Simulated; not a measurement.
We look at the energy of the reaction as written. Reaction: 4 cell B → cell A. The sign is products less reactants.

Cell A: a slab of composition Zn4O4 built on ZnO (wurtzite, P6₃mc) (0001), relaxed from wurtzite's buckled layers to nearly flat, graphite-like ones, 8 atoms, hexagonal cell of 3.26 Å (9.2 Å²), symmetry P-3m1 within 0.02 Å, 7.5 Å thick under 15 Å of vacuum, in-plane vectors held at the crystal's; planes from bottom to top: ZnO × 4; spin state with PBE: run without spin, k-point mesh 10×10×1.
```
CELL_PARAMETERS angstrom
      3.25532     0.00000     0.00000
     -1.62766     2.81919     0.00000
      0.00000     0.00000    22.94784
ATOMIC_POSITIONS crystal
  Zn 0.33333 0.66667 0.33975
  O  0.66667 0.33333 0.33717
  Zn 0.66667 0.33333 0.44582
  O  0.33333 0.66667 0.44624
  Zn 0.33333 0.66667 0.55418
  O  0.66667 0.33333 0.55376
  Zn 0.66667 0.33333 0.66025
  O  0.33333 0.66667 0.66283
```

Cell B: a sheet of composition ZnO built on ZnO (wurtzite, P6₃mc) (0001), a single flat, graphite-like layer, 2 atoms, hexagonal cell of 3.26 Å (9.2 Å²), symmetry P-6m2 within 0.02 Å, 0.0 Å thick under 16 Å of vacuum, in-plane vectors held at the crystal's; planes from bottom to top: ZnO, all atoms in one plane; spin state with PBE: run without spin, k-point mesh 10×10×1.
```
CELL_PARAMETERS angstrom
      3.25532     0.00000     0.00000
     -1.62766     2.81919     0.00000
      0.00000     0.00000    16.00000
ATOMIC_POSITIONS crystal
  Zn 0.33333 0.66667 0.50000
  O  0.66667 0.33333 0.50000
```

Computed with an electronic-structure code (plane waves, PAW), its PAW set soft_1, cutoff 420 eV, 500 eV for r2SCAN. The structures are at rest with PBE+D3(BJ), within the held lattices; other levels are single points on them. HSE06 runs on coarser k-point meshes, mended by the PBE difference between the two meshes. Neutral cells; Fermi-Dirac smearing of at most 0.05 eV in the solids, energies taken to zero width. The lattices are those relaxed with PBE+D3(BJ) or held as stated, so at other levels the solids can be strained, which adds to the spread. A dispersion term (D3(BJ), or D4 for r2SCAN) was computed beside these levels and is taken off wherever the name lacks it. Static lattices, no vibrational contributions. The structures are the rest points that the relaxations reached, not proven lowest. No correction for cell size. Cell A has symmetry P-3m1 within 0.02 Å and got no random move, so less symmetric positions, which may lie lower, weren't tried. Cell B has symmetry P-6m2 within 0.02 Å and got no random move, so less symmetric positions, which may lie lower, weren't tried.

Task: What is the computed value (r2SCAN)?

Result: -1.37 eV, for 4 cell B → cell A.

Task: List the value at the remaining levels and say how far they part.

Result: 
```
Functional  value (eV)  less r2SCAN
----------  ----------  -----------
PBE              -0.56         0.81
PBE+D3(BJ)       -1.39        -0.02
r2SCAN+D4        -1.73        -0.36
HSE06            -0.83         0.54
```

The levels shown span 1.17 eV, from r2SCAN+D4 (-1.73) to PBE (-0.56).

The program is a quantum-chemistry and plane-wave code.
